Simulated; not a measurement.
**Effect of Co on a Rh site on Rh**

Take a 12-atom supercell of Rh in the fcc (Cu type) structure (space group Fm-3m, No. 225; a = 3.830 Å) at its relaxed geometry as the base.

Now apply this change: one Rh atom is replaced by Co, atoms relaxed at fixed cell, starting from a slightly rattled geometry.

Level of theory: plane-wave PAW DFT at the PBE level (unnamed code 420 eV), scalar-relativistic without spin-orbit coupling. k-mesh 7×5×7 (Γ-centred); smearing 0.05 eV (Fermi–Dirac).

```tsv
quantity	base	changed	shift
pressure	0.0 GPa	-3.1 GPa	-3.1 GPa
mean distance from the defect site to its nearest host atoms	2.71 Å	2.69 Å	-0.013 Å
```

Final structure:

```yaml
crystal:
  lattice:
    - [0.00000, 3.83006, 3.83006]
    - [3.83006, -3.83006, 3.83006]
    - [3.83006, 3.83006, 0.00000]
  atoms:
    - { symbol: Co, position: [0.00094, 0.99992, 0.99832] }
    - { symbol: Rh, position: [0.00109, 0.99996, 0.49817] }
    - { symbol: Rh, position: [0.16673, 0.33061, 0.16383] }
    - { symbol: Rh, position: [0.16675, 0.33063, 0.66689] }
    - { symbol: Rh, position: [0.33440, 0.66849, 0.33154] }
    - { symbol: Rh, position: [0.33236, 0.66923, 0.83253] }
    - { symbol: Rh, position: [0.50107, 0.99993, 0.99817] }
    - { symbol: Rh, position: [0.50104, 0.99993, 0.49821] }
    - { symbol: Rh, position: [0.66981, 0.33060, 0.16380] }
    - { symbol: Rh, position: [0.66777, 0.33140, 0.66484] }
    - { symbol: Rh, position: [0.83545, 0.66925, 0.32948] }
    - { symbol: Rh, position: [0.83541, 0.66926, 0.83254] }
```

Cost of the whole job for the changed cell (relaxation, final SCF and bands): around 30 core-minutes (rough).

Other magnetic orders, which the real material may have, were not ruled out. In so small a cell the defect repeats every few ångströms: this is an ordered compound, not a dilute defect. Spin-polarised in the final run: Co on a Rh site; the other runs are not. The defect cell is spin-polarised and ends with 3.3 μB, a fractional moment that hangs on the mesh and smearing.
